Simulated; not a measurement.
Starting geometry of a relaxation of a model of amorphous Hf21O42H4 on hcp Ru (0001), as a machine-learned potential (CHGNet) left it. It is a model cell: composition and starting density were chosen by hand.

```yaml
crystal:
  lattice:
    - [8.16420, 0.00000, 0.00000]
    - [0.00000, 9.42721, 0.00000]
    - [0.00000, 0.00000, 19.75449]
  atoms:
    - { symbol: Ru, position: [0.17593, 0.05155, 0.00537] }
    - { symbol: Ru, position: [0.00653, 0.30163, 0.01965] }
    - { symbol: Ru, position: [0.17029, 0.54743, 0.02149] }
    - { symbol: Ru, position: [0.00261, 0.79704, 0.01954] }
    - { symbol: Ru, position: [0.50503, 0.03914, 0.01788] }
    - { symbol: Ru, position: [0.34013, 0.29546, 0.01903] }
    - { symbol: Ru, position: [0.50553, 0.55064, 0.02195] }
    - { symbol: Ru, position: [0.32621, 0.80402, 0.01575] }
    - { symbol: Ru, position: [0.83610, 0.04954, 0.01428] }
    - { symbol: Ru, position: [0.67298, 0.29370, 0.01482] }
    - { symbol: Ru, position: [0.83302, 0.55437, 0.01899] }
    - { symbol: Ru, position: [0.66125, 0.80287, 0.01794] }
    - { symbol: Ru, position: [0.00203, 0.12860, 0.11853] }
    - { symbol: Ru, position: [0.17126, 0.38156, 0.12510] }
    - { symbol: Ru, position: [0.00271, 0.63157, 0.12596] }
    - { symbol: Ru, position: [0.16675, 0.88772, 0.12248] }
    - { symbol: Ru, position: [0.33604, 0.12941, 0.12173] }
    - { symbol: Ru, position: [0.50205, 0.38510, 0.12441] }
    - { symbol: Ru, position: [0.33708, 0.63786, 0.12516] }
    - { symbol: Ru, position: [0.50023, 0.88050, 0.12678] }
    - { symbol: Ru, position: [0.66201, 0.13737, 0.12538] }
    - { symbol: Ru, position: [0.83020, 0.38336, 0.12216] }
    - { symbol: Ru, position: [0.67215, 0.63462, 0.12730] }
    - { symbol: Ru, position: [0.82943, 0.88488, 0.12186] }
    - { symbol: Ru, position: [0.16651, 0.05681, 0.23155] }
    - { symbol: Ru, position: [0.99712, 0.29901, 0.22742] }
    - { symbol: Ru, position: [0.17274, 0.55072, 0.23391] }
    - { symbol: Ru, position: [0.00027, 0.80375, 0.23206] }
    - { symbol: Ru, position: [0.50190, 0.04775, 0.23753] }
    - { symbol: Ru, position: [0.33892, 0.29859, 0.23424] }
    - { symbol: Ru, position: [0.49973, 0.55517, 0.23676] }
    - { symbol: Ru, position: [0.33120, 0.80133, 0.23725] }
    - { symbol: Ru, position: [0.83808, 0.05385, 0.23023] }
    - { symbol: Ru, position: [0.66422, 0.30314, 0.23736] }
    - { symbol: Ru, position: [0.83721, 0.54901, 0.23625] }
    - { symbol: Ru, position: [0.66812, 0.80272, 0.23743] }
    - { symbol: Ru, position: [0.99852, 0.14354, 0.34216] }
    - { symbol: Ru, position: [0.16034, 0.38004, 0.33686] }
    - { symbol: Ru, position: [0.00771, 0.64253, 0.33715] }
    - { symbol: Ru, position: [0.16941, 0.89907, 0.33779] }
    - { symbol: Ru, position: [0.33379, 0.13698, 0.34051] }
    - { symbol: Ru, position: [0.49938, 0.39478, 0.34274] }
    - { symbol: Ru, position: [0.32341, 0.63872, 0.34607] }
    - { symbol: Ru, position: [0.49855, 0.87825, 0.34567] }
    - { symbol: Ru, position: [0.67306, 0.13402, 0.34066] }
    - { symbol: Ru, position: [0.84033, 0.38137, 0.34013] }
    - { symbol: Ru, position: [0.67041, 0.63316, 0.34206] }
    - { symbol: Ru, position: [0.83448, 0.89280, 0.33833] }
    - { symbol: Hf, position: [0.35817, 0.99690, 0.52998] }
    - { symbol: Hf, position: [0.07255, 0.74860, 0.50263] }
    - { symbol: Hf, position: [0.31277, 0.77995, 0.87559] }
    - { symbol: Hf, position: [0.05501, 0.50144, 0.88883] }
    - { symbol: Hf, position: [0.78828, 0.77944, 0.86699] }
    - { symbol: Hf, position: [0.74572, 0.79334, 0.66148] }
    - { symbol: Hf, position: [0.37968, 0.61995, 0.62006] }
    - { symbol: Hf, position: [0.33331, 0.92361, 0.72116] }
    - { symbol: Hf, position: [0.23409, 0.40079, 0.47209] }
    - { symbol: Hf, position: [0.67952, 0.39756, 0.70933] }
    - { symbol: Hf, position: [0.34384, 0.25536, 0.64200] }
    - { symbol: Hf, position: [0.70276, 0.12930, 0.59877] }
    - { symbol: Hf, position: [0.54078, 0.47589, 0.88246] }
    - { symbol: Hf, position: [0.83842, 0.18013, 0.84916] }
    - { symbol: Hf, position: [0.00110, 0.46498, 0.61574] }
    - { symbol: Hf, position: [0.67542, 0.77687, 0.50032] }
    - { symbol: Hf, position: [0.70032, 0.42477, 0.50304] }
    - { symbol: Hf, position: [0.00506, 0.09809, 0.70224] }
    - { symbol: Hf, position: [0.97444, 0.09475, 0.48096] }
    - { symbol: Hf, position: [0.04537, 0.68380, 0.74994] }
    - { symbol: Hf, position: [0.24533, 0.16051, 0.84277] }
    - { symbol: O, position: [0.97711, 0.47252, 0.51555] }
    - { symbol: O, position: [0.29652, 0.56563, 0.88888] }
    - { symbol: O, position: [0.26629, 0.43735, 0.57425] }
    - { symbol: O, position: [0.02503, 0.05933, 0.80726] }
    - { symbol: O, position: [0.76436, 0.36012, 0.60573] }
    - { symbol: O, position: [0.14805, 0.61056, 0.66219] }
    - { symbol: O, position: [0.78707, 0.99585, 0.68366] }
    - { symbol: O, position: [0.38450, 0.97445, 0.82350] }
    - { symbol: O, position: [0.58371, 0.60370, 0.56015] }
    - { symbol: O, position: [0.16076, 0.93680, 0.47512] }
    - { symbol: O, position: [0.47747, 0.40118, 0.46242] }
    - { symbol: O, position: [0.86931, 0.88927, 0.46770] }
    - { symbol: O, position: [0.09347, 0.89143, 0.70294] }
    - { symbol: O, position: [0.44502, 0.44771, 0.67865] }
    - { symbol: O, position: [0.39289, 0.31568, 0.84870] }
    - { symbol: O, position: [0.28415, 0.73787, 0.77478] }
    - { symbol: O, position: [0.21656, 0.61698, 0.45097] }
    - { symbol: O, position: [0.69971, 0.99573, 0.85180] }
    - { symbol: O, position: [0.81132, 0.77118, 0.76571] }
    - { symbol: O, position: [0.50150, 0.77384, 0.67958] }
    - { symbol: O, position: [0.08684, 0.28757, 0.65733] }
    - { symbol: O, position: [0.81337, 0.57279, 0.89967] }
    - { symbol: O, position: [0.26420, 0.14899, 0.73691] }
    - { symbol: O, position: [0.04690, 0.49396, 0.79070] }
    - { symbol: O, position: [0.49429, 0.88643, 0.45996] }
    - { symbol: O, position: [0.69093, 0.30209, 0.90384] }
    - { symbol: O, position: [0.27392, 0.77896, 0.56349] }
    - { symbol: O, position: [0.04675, 0.74630, 0.85963] }
    - { symbol: O, position: [0.56862, 0.20170, 0.68183] }
    - { symbol: O, position: [0.19142, 0.19417, 0.50071] }
    - { symbol: O, position: [0.55109, 0.72360, 0.87064] }
    - { symbol: O, position: [0.04670, 0.28333, 0.88191] }
    - { symbol: O, position: [0.83605, 0.24862, 0.75352] }
    - { symbol: O, position: [0.94769, 0.08002, 0.58356] }
    - { symbol: O, position: [0.62539, 0.49303, 0.79215] }
    - { symbol: O, position: [0.76647, 0.21278, 0.49589] }
    - { symbol: O, position: [0.61738, 0.92552, 0.57756] }
    - { symbol: O, position: [0.47784, 0.18790, 0.55671] }
    - { symbol: O, position: [0.30276, 0.02976, 0.62894] }
    - { symbol: O, position: [0.73819, 0.60261, 0.44633] }
    - { symbol: O, position: [0.88453, 0.74067, 0.57678] }
    - { symbol: O, position: [0.83730, 0.57122, 0.68166] }
    - { symbol: H, position: [0.26509, 0.03881, 0.93341] }
    - { symbol: H, position: [0.97383, 0.01115, 0.95733] }
    - { symbol: H, position: [0.51314, 0.11874, 0.39244] }
    - { symbol: H, position: [0.57772, 0.99614, 0.84358] }
```

The numbers are results of PBE, scalar-relativistic without spin-orbit coupling (plane waves to 420 eV, PAW), not measurements. Sampling: a 2×2×1 Γ-centred mesh; Fermi-Dirac width 0.1 eV; no spin polarisation. The cell may change along c alone.

Bonds are counted up to Ru-Ru 3.21 Å, Ru-Hf 3.28 Å, Ru-O 2.33 Å, Ru-H 1.95 Å, Hf-Hf 3.34 Å, Hf-O 2.58 Å, Hf-H 2.27 Å, O-O 1.58 Å, O-H 1.16 Å, H-H 0.90 Å. Two cations that share two anions don't count as bonded, nor two that share one unless they lie closer than Ru-Ru 3.12 Å, Ru-Hf 3.19 Å, Hf-Hf 3.25 Å.

Problem. What does the relaxation do?

Solution. The energy falls by 28 meV/atom in 28 steps, and the largest force component goes from 1.62 to 0.015 eV/Å. Self-consistency was reached. The volume changes by -0.1 %, to 1519.4 Å³ (the energy change holds a step of up to some meV/atom where a fresh plane-wave basis is taken at the new cell). Stress components of up to 1.7 GPa stay. Mean coordination at one set of cut-offs (metal atoms count anions alone where O, N, F or Cl are present; crystal and film together): Ru 0.08 to 0.21, Hf 5.86 to 5.81, O 3.05 to 3.17, H 1.75 to 1.50.

Problem. Which 6 atoms move most, and how (Å, apart from the cell's own change and a common shift)?

Solution. 
```csv
atom,dx,dy,dz
H112,0.67,0.88,0.55
H114,-0.02,0.78,-0.06
O86,-0.29,-0.11,-0.34
Hf62,-0.15,-0.13,0.42
O103,-0.15,-0.19,-0.34
O71,-0.24,-0.03,0.33
```
